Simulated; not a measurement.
Take a 16-atom supercell of AlAs in the zinc blende structure (space group F-43m, No. 216; a = 5.728 Å) at its relaxed geometry as the base.

Method: DFT with PBE, PAW potentials and a 420 eV plane-wave cutoff, no SOC.

Before the change:

- Mean distance from the defect site to its nearest host atoms: 2.48 Å
- Pressure: 0.0 GPa

Perturbation: one As atom is replaced by Sb, atoms relaxed at fixed cell, starting from a slightly rattled geometry.

Tabulated Pauling electronegativity and covalent radius: As 2.18, 1.19 Å; Sb 2.05, 1.39 Å.

Problem. What happens to the largest displacement of a host atom from its site in the perfect cell, mean distance from the defect site to its nearest host atoms and pressure?

Solution. The largest displacement of a host atom from its site in the perfect cell comes out as 0.10 Å; the mean distance from the defect site to its nearest host atoms goes up by 0.10 Å (2.48 Å → 2.58 Å); the pressure goes from zero to 2.3 GPa.

Other magnetic orders, which the real material may have, were not ruled out. In so small a cell the defect repeats every few ångströms: this is an ordered compound, not a dilute defect. Starting moments died away, wholly or in part, for Sb on a As site; another magnetic solution may exist. The defect cell is spin-polarised and ends with 0.0 μB.
